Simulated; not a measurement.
Defect: W-vacancy pair (W on one host Mo site, one Mo site vacant) in bcc Mo, neutral cell. The step: direct exchange of W with the vacancy (W-vacancy distance between ideal sites 2.74 Å throughout); the atom moves 2.70 Å along (0.49, 0.49, 0.49) of the unit cell; the moving atom starts with neighbours 2 Mo at 2.72, 3 Mo at 2.74, 2 Mo at 2.75, 3 Mo at 3.13, 2 Mo at 3.17, Mo at 3.19 Å and ends with 2 Mo at 2.72, 3 Mo at 2.74, 2 Mo at 2.75, 3 Mo at 3.13, 2 Mo at 3.17, Mo at 3.19 Å. DFT values are from the program (plane-wave PAW, 420 eV unless said) in a cell of 36 host sites, spin-restricted, static, with no finite-size correction. Forms of the defect that were not tried may lie lower. The start lies 0.044 eV above the lowest site run (PBE). For the PBE band: the saddle point's order was not checked, and it lies on a symmetry element of the cell, where a band can be held.

| Level | Forward barrier (eV) | Cost of the band or of the saddle's single point |
|---|---|---|
| CHGNet universal potential (has no charge state), its own band | 0.76 | - |
| PBE, a 2×2×3 k-point mesh shifted by half a step, band relaxed | 1.40 | around 110 core-minutes (rough) |
| PBE, a 3×3×5 k-point mesh shifted by half a step, same geometries | 1.35 | very roughly 9 core-minutes |
| r2SCAN at 500 eV, a 2×2×3 k-point mesh shifted by half a step, same geometries | [?] | roughly 7 core-minutes |

Complete the blanks.


- r2SCAN at 500 eV, a 2×2×3 k-point mesh shifted by half a step, same geometries, Forward barrier (eV): 1.52

The program is a quantum-chemistry and plane-wave code.
